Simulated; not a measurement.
CdS, thickness series

The parent structure is CdS in the wurtzite structure (space group P6_3mc, No. 186).

```
CELL_PARAMETERS angstrom
      4.19618     0.00000     0.00000
     -2.09809     3.63400     0.00000
      0.00000     0.00000     6.82953
ATOMIC_POSITIONS crystal
  Cd 0.33333 0.66667 0.99917
  Cd 0.66667 0.33333 0.49917
  S  0.33333 0.66667 0.37563
  S  0.66667 0.33333 0.87563
```

Cartesian axes are those of the cell as printed.

Free-standing slabs (4 atom(s) a layer) normal to the y axis with 15 Å of vacuum; in-plane cell held at bulk.

The values are results of PBE (PAW; 420 eV plane waves; no spin-orbit coupling), not measurements.

Before the change:

- Band gap: 1.11 eV

Problem. The aim is a band gap between 1.54 eV and 1.67 eV. Which of these changes reaches it?
A. 1 layer
B. 2 layers
C. 4 layers

Solution. B, 2 layers. It gives 1.61 eV; 1 layer gives 1.97 eV; 4 layers gives 1.36 eV. Changes not listed may reach it too

No phonon test of stability was made.
